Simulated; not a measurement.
**H2O on the 1x1 (01-12) surface of corundum (cut with top plane 2 O), one in a 1x1 cell, started at the site 'over O at depth 0.9 Å'**

Host crystal: corundum, with a band gap (PBE, scalar-relativistic without spin-orbit coupling).

These are PBE with D3(BJ) dispersion (plane waves to 420 eV, PAW) values and carry that method's errors.

Model: 33-atom slab, 9.1 Å thick at the start under the adsorbate (thin: gaps and levels are the slab's own), 4x4x1 mesh, Fermi-Dirac 0.01 eV, dipole correction, 14 atoms held, the rest relaxed; no symmetry held; no spin, no spin-orbit, no U. At the end it is bonded to Al. In D3-corrected PBE it is, or lies within 0.03 eV of, the lowest of the starts that converged.

```
Property                                                                                                                                                           Value
--------------------------------------------------------------------------------------  --------------------------------------------------------------------------------
adsorption energy against H2O(g)                                                                                                                                -1.50 eV
gap of the slab on its k-mesh                                                                                                                                    3.83 eV
highest filled level below the top vacuum level                                                                                                                  5.31 eV
change of the step from the bottom to the top vacuum level, against the clean slab                                                                              -1.01 eV
energy released by relaxation                                                                                                                                    3.08 eV
height of the binding atom over the mean of the host atoms within 0.3 Å of the top one                                                                           1.292 Å
nearest host atoms of the binding atom                                                                                            Al at 1.95 Å, O at 2.54 Å, O at 2.64 Å
largest move of a host atom                                                                                                                                       0.12 Å
caution                                                                                 the clean host was not checked against rearrangement in a larger or rattled cell
note                                                                                                     in the relaxation the adsorbate left its starting site by 1.4 Å
cost                                                                                                                              about 17 core-minutes (a rough figure)
```

A negative adsorption energy means that the adsorbate is more stable on the surface than in its reference.
